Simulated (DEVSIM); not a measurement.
Structure: abrupt InP p-n junction, at 250 K.

| layer (left to right) | material | thickness (μm) | Nd (cm⁻³) | Na (cm⁻³) | τn (s) | τp (s) |
|---|---|---|---|---|---|---|
| 1 | InP | 0.250 | - | 1.1e15 | 3.8e-10 | 3.8e-10 |
| 2 | InP | 3.60 | 3.5e15 | - | 3.8e-10 | 3.8e-10 |

Left contact: ohmic. Right contact: ohmic. Voltage is applied to the left contact. Recombination: SRH at mid-gap, radiative. Mobility is μmin + (μ − μmin)/(1 + (N/Nref)^α).

This is a model device: material constants are rounded textbook-type values typed into the input, and sizes, dopings and lifetimes were drawn at random. Values at 300 K; Nc and Nv go as T^1.5, mobilities as T to minus their exponent, the gap by Varshni's rule with the affinity fixed.

```csv
parameter,InP
gap (eV),1.344
affinity (eV),4.38
permittivity,12.5
Nc (cm⁻³),5.7e17
Nv (cm⁻³),1.1e19
μn (cm²/Vs),5200
μp (cm²/Vs),170
"μn,min",400
"μp,min",10
"Nref,n",3e17
"Nref,p",4.9e17
αn,0.47
αp,0.62
T exponent of μn,2
T exponent of μp,2
B (cm³/s),1.2e-10
Varshni α (eV/K),0.000363
Varshni β (K),162
```

Simulated with DEVSIM: 1D drift-diffusion, Boltzmann statistics, complete ionisation; no tunnelling, impact ionisation, image-force lowering or self-heating.

Give the dark reverse current.


```json
[
 {"V (V)": "-0.10", "J (A/cm²)": "-4.3e-11"},
 {"V (V)": "-0.25", "J (A/cm²)": "-8.9e-11"},
 {"V (V)": "-0.50", "J (A/cm²)": "-1.6e-10"},
 {"V (V)": "-0.75", "J (A/cm²)": "-2.2e-10"},
 {"V (V)": "-1.00", "J (A/cm²)": "-2.7e-10"},
 {"V (V)": "-1.50", "J (A/cm²)": "-3.6e-10"},
 {"V (V)": "-2.00", "J (A/cm²)": "-4.5e-10"},
 {"V (V)": "-2.50", "J (A/cm²)": "-5.2e-10"},
 {"V (V)": "-3.25", "J (A/cm²)": "-6.2e-10"},
 {"V (V)": "-4.00", "J (A/cm²)": "-7.1e-10"},
 {"V (V)": "-5.00", "J (A/cm²)": "-8.2e-10"}
]
```
